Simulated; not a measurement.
Data:

End structure of H on the 1x1 (0001) surface of hcp Co, ferromagnetic, one in a 1x1 cell, started at the site 'hollow Co-Co-Co':

```xyz
5
Lattice="2.4929 0.0000 0.0000 -1.2465 2.1589 0.0000 0.0000 0.0000 25.5000" Properties=species:S:1:pos:R:3 pbc="T T T"
Co     1.2465     0.7196     9.7630
Co     0.0000     1.4393    11.7164
Co     1.2465     0.7196    13.7606
Co     0.0000     1.4393    15.7546
H     -1.2465     2.1589    16.6646
```

Slab: 5 atoms, 6.0 Å thick at the start under the adsorbate (thin: gaps and levels are the slab's own); k 14x14x1, smearing 0.1 eV, dipole-corrected; 2 atoms held, the rest relaxed; symmetry of the start imposed; spin-polarised, no spin-orbit, no U, no dispersion correction. At the end it is bonded to 3 Co. In PBE it is, or lies within 0.03 eV of, the lowest of the starts that converged.

A negative adsorption energy means that the adsorbate is more stable on the surface than in its reference.

### Question
Estimate the work function of the top face that the program with PBE returns for this input.

### Answer
4.85 eV

### Question
Give the change of the step from the bottom to the top vacuum level, against the clean slab at the level PBE.

### Answer
-0.12 eV

### Question
Estimate the change of the work function that PBE returns for this input.

### Answer
-0.13 eV

### Question
Estimate the adsorption energy against ½ H2(g) that PBE returns for this input.

### Answer
-10.9 kcal/mol
